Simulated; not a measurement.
NbN: x(Ta) = 0.25, 8 atoms, P4/mmm

The parent structure is NbN in the rock salt structure (space group Fm-3m, No. 225; a = 4.380 Å).

The other end (x = 1) is TaN in the rock salt structure (space group Fm-3m, No. 225): 10.46 Å³/atom, gap zero; this end may not be an ambient phase.

Perturbation: Ta replaces 25.0 % of the Nb, ordered in a cell of 8 atoms (starting symmetry P4/mmm) and fully relaxed.

Method: PBEsol/PAW, no spin-orbit coupling, earlier PAW set. k-mesh 15×15×6 (Γ-centred); smearing 0.05 eV (Fermi–Dirac), for the changed cell.

```tsv
quantity	base	changed	shift
volume per atom	10.50 Å³	10.50 Å³	-0.007 Å³
density	8.45 g/cm³	10.20 g/cm³	+1.75 g/cm³
shortest interatomic distance	2.190 Å	2.165 Å	-0.025 Å
band gap	zero	zero	–
mixing energy (to 0.01 eV only: unlike meshes or grids)	–	-0.01 eV/atom	–
deviation of the volume from the linear (Vegard-type) interpolation	–	0.0 %	–
mean first-shell distances	–	Nb–N 2.191 Å (end compound 2.190 Å), Ta–N 2.185 Å (end compound 2.187 Å)	–
```

Cost of the whole job for the changed cell (relaxation, final SCF and bands): around 2.7 core-minutes (rough).

Each cell is one ordered arrangement of few atoms, which overstates ordering effects compared with a random alloy. No phonon test of stability was made. All final runs are without spin polarisation. This is not the structure that TaN has at room temperature and ambient pressure.
